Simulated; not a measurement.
LiH (rock salt), cut as (100) film, 6 layers, bare; geometry relaxed with PBE. The relaxation kept the symmetry of its start, so a lower minimum of less symmetry isn't excluded. The in-plane lattice is held at the bulk value. The smallest surface cell admits no reconstruction. With PBE the gap on the k-mesh of the run is 2.62 eV. k-points: Γ-centred 9×9×1 mesh; occupations: Fermi-Dirac, 0.020 eV; spin polarisation not allowed. Scalar-relativistic, no spin-orbit coupling.

Question: What gap does HSE06 give on the same geometry and mesh?

Answer: 3.50 eV, wider by 0.89 eV.
